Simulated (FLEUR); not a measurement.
Worked example: self-consistent single point of SnTe (F-43m, 2 atoms in the cell) in FLEUR.

Computed with FLEUR with LDA (Perdew-Zunger), all-electron FLAPW (FLEUR), scalar-relativistic valence.

```
SnTe
1.0
    0.00000     3.61115     3.61115
    3.61115     0.00000     3.61115
    3.61115     3.61115     0.00000
Sn Te
1 1
Direct
  0.00000   0.00000   0.00000
  0.75000   0.75000   0.75000
```

Reference input (self-consistent single point, DFT, PBEsol, all-electron FLAPW (FLEUR), scalar-relativistic valence): Kmax = 3.8 1/bohr; GmaxXC = 13.3 1/bohr; xcFunctional = PBEs; jspins = 1; l_soc = F; mode = hist; fermiSmearingEnergy = 0.00367493 Htr; mesh (inpgen div1-3) = 7 7 7; inpgen gamma flag = false; Gmax = 13.3 1/bohr; numbands = 0; maxIterBroyd = 15. This run's input differs from it in these lines:

```diff
@@ -14,3 +14,3 @@
 &comp jspins=1 /
-&exco xctyp='PBEs' /
+&exco xctyp='pz' /
 &kpt div1=7 div2=7 div3=7 /
@@ -27,3 +27,3 @@
       <coreElectrons ctail="T" frcor="F" kcrel="0" coretail_lmax="0"/>
-      <xcFunctional name="PBEs" relativisticCorrections="F"/>
+      <xcFunctional name="pz" relativisticCorrections="F"/>
       <magnetism jspins="1"/>
```

Output (repeated stretches shortened):

```
 Iteration:     1   Distance:       2.95511803 me/bohr^3
 Iteration:     2   Distance:       2.69033730 me/bohr^3
 Iteration:     3   Distance:       1.53107714 me/bohr^3
 Iteration:     4   Distance:       1.00829396 me/bohr^3
 Iteration:     5   Distance:       0.52785638 me/bohr^3
   [... 5 lines left out ...]
 Iteration:    11   Distance:       0.00026667 me/bohr^3
 Iteration:    12   Distance:       0.00015079 me/bohr^3
 Iteration:    13   Distance:       0.00005370 me/bohr^3
 Iteration:    14   Distance:       0.00000555 me/bohr^3
 Run finished successfully
 Stop message:
   Structural relaxation: Done

[file out, last iteration]
             iter=     15
[...]
          total density-effective poten   -2.1543166073E+04
          total charge density-energy d   -3.3038524745E+02
 Updated energy parameters for spin:           1
[...]
 fermi energy and band-weighting factors:

[...]
FERMIE:
          first approx. to ef    (T=0)  :   0.098763 htr   (energy of the highest occ. eigenvalue)
          number of occ. states  (T=0)  :        450
          first approx. to seigv (T=0)  : -19.979793 htr
          sum of weights of occ. states :  15.000000
          sum of semicore charge        :   0.000000 e
FERHIS:  Fermi-Energy by histogram:
          bandgap                     :   0.009794 htr
   [... lines left out ...]
          charge neutrality (T=0)     :   0.000000    (zero if the highest occ. eigenvalue is "entirely" occupied)
     EF_NEWTON:  Adjust Fermi-Energy by Newton-Method.
 Direct bandgap for spin            1 :    2.8148817565860240E-002  Htr
 ---->    free energy=                    -12965.1095493851 htr
   [... lines left out ...]
      extrapolation for T->0
 ---->    total electron energy=          -12965.1093088040 htr
 ***** TOTAL FORCES ON ATOMS *****
 TOTAL FORCE FOR ATOM TYPE=  1  X=  0.000   Y=  0.000   Z=  0.000
                       FX_TOT= 0.000000 FY_TOT= 0.000000 FZ_TOT= 0.000000
 TOTAL FORCE FOR ATOM TYPE=  2  X= -3.412   Y= -3.412   Z= -3.412
                       FX_TOT= 0.000000 FY_TOT= 0.000000 FZ_TOT= 0.000000
 Structural relaxation: Done
```

The run converged in 14 iterations. FLEUR gives forces in its relaxation mode, with a further iteration, so its stop message speaks of a relaxation. Against the reference run the gap on the mesh goes from 0.291 to 0.266 eV.

The cell is a hypothetical zincblende form of SnTe, which crystallises in the rock-salt structure at ambient conditions, so these gaps aren't those of the ordinary phase. It comes from a database of computed structures, without a prior relaxation at this level. Spin-orbit coupling is off. Values depend on the basis (sphere radii, cutoffs, local orbitals), which need not be converged.

Cost on one core of a shared machine: roughly 70 s.
